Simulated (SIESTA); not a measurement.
## Input and output of a self-consistent single point for CsCaBr₃ (Pm-3m, 5 atoms in the cell) (SIESTA)

Method of the run: GGA PBEsol, numerical atomic orbitals DZP, PseudoDojo PBEsol standard norm-conserving potentials (rewritten from UPF to PSML) run with SIESTA 5.4.2.

This input was run:

```
# files in the folder: Cs.psml Ca.psml Br.psml (PseudoDojo PBEsol standard)
SystemName  CsCaBr3
SystemLabel siesta

NumberOfAtoms                5
NumberOfSpecies              3
%block ChemicalSpeciesLabel
  1 55 Cs
  2 20 Ca
  3 35 Br
%endblock ChemicalSpeciesLabel
LatticeConstant              1.0 Bohr
%block LatticeVectors
    10.551569276    0.000000000    0.000000000
     0.000000000   10.551569276    0.000000000
     0.000000000    0.000000000   10.551569276
%endblock LatticeVectors
AtomicCoordinatesFormat      Fractional
%block AtomicCoordinatesAndAtomicSpecies
     0.000000000    0.000000000    0.000000000  1
     0.500000000    0.500000000    0.500000000  2
     0.500000000    0.000000000    0.500000000  3
     0.000000000    0.500000000    0.500000000  3
     0.500000000    0.500000000    0.000000000  3
%endblock AtomicCoordinatesAndAtomicSpecies

XC.functional                GGA
XC.authors                   PBEsol
PAO.BasisSize                DZP
PAO.EnergyShift              0.005 Ry
MeshCutoff                   350 Ry
%block kgrid.MonkhorstPack
    3   0   0  0.0
    0   3   0  0.0
    0   0   3  0.0
%endblock kgrid.MonkhorstPack
OccupationFunction           FD
ElectronicTemperature        10 K

MaxSCFIterations             150
SCF.Mixer.Method             Broyden
SCF.Mixer.Weight             0.25
SCF.Mixer.History            6
SCF.DM.Tolerance             1.0E-04
Diag.ParallelOverK           true
WriteForces                  true
```

Output, abridged:

```
reinit: Reading from file input.fdf

reinit: System Name: CsCaBr3
reinit: System Label: siesta

coor:   Atomic-coordinates input format  =     Fractional

siesta: Atomic coordinates (Bohr) and species
siesta:      0.00000   0.00000   0.00000  1        1
siesta:      5.27578   5.27578   5.27578  2        2
siesta:      5.27578   0.00000   5.27578  3        3
siesta:      0.00000   5.27578   5.27578  3        4
siesta:      5.27578   5.27578   0.00000  3        5

siesta: System type = bulk

initatomlists: Number of atoms, orbitals, and projectors:      5    57    90

siesta: ******************** Simulation parameters ****************************
redata: Spin configuration                          = none
redata: Time-Reversal Symmetry                      = T
redata: Number of Atomic Species                    =        3
redata: Mesh Cutoff                                 =   350.0000 Ry
redata: Net charge of the system                    =     0.0000 |e|
redata: Min. number of SCF Iter                     =        0
redata: Max. number of SCF Iter                     =      150
redata: SCF convergence failure will abort job
redata: SCF mix quantity                            = Hamiltonian
redata: Mix DM or H after convergence               =   F
redata: Recompute H after scf cycle                 =   F
redata: Mix DM in first SCF step                    =   T
redata: No kicks to SCF
redata: DM Mixing Weight for Kicks                  =     0.5000
redata: Require Harris convergence for SCF          =   F
redata: Harris energy tolerance for SCF             =     0.000100 eV
redata: Require DM convergence for SCF              =   T
redata: DM tolerance for SCF                        =     0.000100
redata: Require EDM convergence for SCF             =   F
redata: EDM tolerance for SCF                       =     0.001000 eV
redata: Require H convergence for SCF               =   T
redata: Hamiltonian tolerance for SCF               =     0.001000 eV
redata: Require (free) Energy convergence for SCF   =   F
redata: (free) Energy tolerance for SCF             =     0.000100 eV
redata: Using DFT-D3 dispersion                     =   F
redata: Using Saved Data (generic)                  =   F
redata: Method of Calculation                       = Diagonalization
redata: Electronic Temperature                      =    10.0000 K
redata: Number of TDED substeps                     =        3
redata: Dynamics option                             = Single-point calculation
redata: Save all siesta data in one NC              =   F
redata: ***********************************************************************

%block SCF.Mixers
  Broyden
%endblock SCF.Mixers

%block SCF.Mixer.Broyden
  # Mixing method
  method broyden

  # Mixing options
  weight 0.2500
  weight.linear 0.2500
  weight.prime 0.2500
  history 6
%endblock SCF.Mixer.Broyden

DM_history_depth set to one: no extrapolation allowed by default for geometry relaxation
Size of DM history Fstack: 1
Total number of electrons:    40.000000
Total ionic charge:    40.000000

* ProcessorY, Blocksize:    1  58

* Orbital distribution balance (max,min):    57    57

 Kpoints in:           18 . Kpoints trimmed:           14

siesta: k-grid: Number of k-points = 14
siesta: k-points from Monkhorst-Pack grid
siesta: k-cutoff (effective) =     8.375 Ang
siesta: k-point supercell and displacements
siesta: k-grid:     3     0     0      0.000
siesta: k-grid:     0     3     0      0.000
siesta: k-grid:     0     0     3      0.000

diag: Algorithm                                     = D&C
diag: Parallel over k                               =   F
diag: Use parallel 2D distribution                  =   F
diag: Parallel block-size                           = 58
diag: Parallel distribution                         =     1 x     1
diag: Used triangular part                          = Lower
diag: Absolute tolerance                            =  0.100E-15
diag: Orthogonalization factor                      =  0.100E-05
diag: Memory factor                                 =  1.0000

superc: Internal auxiliary supercell:     5 x     5 x     5  =     125
superc: Number of atoms, orbitals, and projectors:    625   7125  11250

                        Single-point calculation

superc: Internal auxiliary supercell:     5 x     5 x     5  =     125
superc: Number of atoms, orbitals, and projectors:    625   7125  11250

outcell: Unit cell vectors (Ang):
        5.583650    0.000000    0.000000
        0.000000    5.583650    0.000000
        0.000000    0.000000    5.583650

outcell: Cell vector modules (Ang)   :    5.583650    5.583650    5.583650
outcell: Cell angles (23,13,12) (deg):     90.0000     90.0000     90.0000
outcell: Cell volume (Ang**3)        :    174.0823
new_DM -- step:     1
Initializing Density Matrix...

Attempting to read DM from file... Failed...
DM filled with atomic data:

InitMesh: MESH = 64 x 64 x 64 = 262144
InitMesh: Mesh cutoff (required, used) =   350.000   363.099 Ry

stepf: Fermi-Dirac step function

        iscf     Eharris(eV)        E_KS(eV)     FreeEng(eV)     dDmax    Ef(eV) dHmax(eV)
   scf:    1    -2973.517860    -2976.669979    -2976.669979  1.718545 -4.135617  2.897821
   scf:    2    -2977.007245    -2976.848077    -2976.848077  0.061778 -4.766675  1.942854
   scf:    3    -2976.999507    -2976.940404    -2976.940404  0.087445 -5.750541  0.452755
   scf:    4    -2976.945539    -2976.943236    -2976.943236  0.018100 -6.011083  0.042657
   scf:    5    -2976.943287    -2976.943264    -2976.943264  0.001507 -6.035358  0.018012
   scf:    6    -2976.943281    -2976.943272    -2976.943272  0.000821 -6.032171  0.008843
   scf:    7    -2976.943279    -2976.943276    -2976.943276  0.000635 -6.029717  0.002977
   scf:    8    -2976.943277    -2976.943276    -2976.943276  0.000265 -6.028663  0.001155
   scf:    9    -2976.943276    -2976.943276    -2976.943276  0.000092 -6.028356  0.000549

SCF Convergence by DM+H criterion
max |DM_out - DM_in|         :     0.0000923071
max |H_out - H_in|      (eV) :     0.0005492719
SCF cycle converged after 9 iterations

Using DM_out to compute the final energy and forces

siesta: E_KS(eV) =            -2976.9433

siesta: E_KS - E_eggbox =     -2976.9433

siesta: Atomic forces (eV/Ang):
     1   -0.000000    0.000000   -0.000000
     2   -0.000000    0.000000   -0.000000
     3   -0.000000   -0.000000   -0.000000
     4   -0.000000   -0.000000   -0.000000
     5    0.000000   -0.000000    0.000000
   Tot   -0.000000   -0.000000   -0.000000
   Max    0.000000
   Res    0.000000    sqrt( Sum f_i^2 / 3N )
   Max    0.000000    constrained

Stress tensor Voigt[x,y,z,yz,xz,xy] (kbar):      -30.66      -30.66      -30.66       -0.00       -0.00        0.00
(Free)E + p*V (eV/cell)    -2973.6118
Target enthalpy (eV/cell)    -2976.9433

siesta: Program's energy decomposition (eV):
siesta: Ebs     =      -665.741846
siesta: Eions   =      4767.081816
siesta: Ena     =      1355.359778
siesta: Ekin    =       859.357794
siesta: Enl     =       364.926454
siesta: Eso     =         0.000000
siesta: Edftu   =         0.000000
siesta: DEna    =        16.787982
siesta: DUscf   =         0.561195
siesta: DUext   =         0.000000
siesta: Ex      =      -737.585089
siesta: Ec      =       -69.269575
siesta: Exc     =      -806.854664
siesta: Eharris =     -2976.943276
siesta: Etot    =     -2976.943276
siesta: FreeEng =     -2976.943276

siesta: Stress tensor (static) (eV/Ang**3):
siesta:    -0.019137    0.000000   -0.000000
siesta:     0.000000   -0.019137   -0.000000
siesta:    -0.000000   -0.000000   -0.019137

siesta: Cell volume =        174.082279 Ang**3

siesta: Pressure (static):
siesta:                Solid            Molecule  Units
siesta:           0.00020843          0.00020843  Ry/Bohr**3
siesta:           0.01913742          0.01913742  eV/Ang**3
siesta:          30.66152353         30.66152353  kBar
```

The run converged in 9 iterations.

The starting cell comes from a database of computed structures (which also holds hypothetical and non-ambient phases and stackings), without a prior relaxation at this level. Its lattice was rescaled by a random factor within 2.5 % of one. Values carry the incompleteness of an atom-centred basis. With a pressure of about 3 GPa the cell is away from its equilibrium volume at this level.
